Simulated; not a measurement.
The reference is YN in the rock salt structure (space group Fm-3m, No. 225; a = 4.9060 Å). Axes: x, y, z lie along the cube axes.

All numbers come from PBE, without spin-orbit coupling, earlier PAW set.

Before the change:

The valence-band top at Γ comes out as 0.00, 0.00, 0.00 eV. The band gap is 0.21 eV.

Perturbation: uniaxial stress, 0.5 GPa compression along z, with the cell and atoms free to relax against it.

Problem. Estimate the effect on the valence-band top at Γ, band gap, strain response and energy relative to the base.

Solution. The valence-band top at Γ (three highest levels, from the VBM) becomes 0.00, -0.01, -0.01 eV (base: 0.00, 0.00, 0.00 eV); the band gap shrinks by 0.01 eV (0.21 eV → 0.20 eV); the strain response (xx, yy, zz) amounts to (+0.04, +0.04, −0.17) %; the energy is nearly the same.

Beyond what the load breaks, stability against distortions was not tested. The zero or small gap of YN can change with the level of theory.
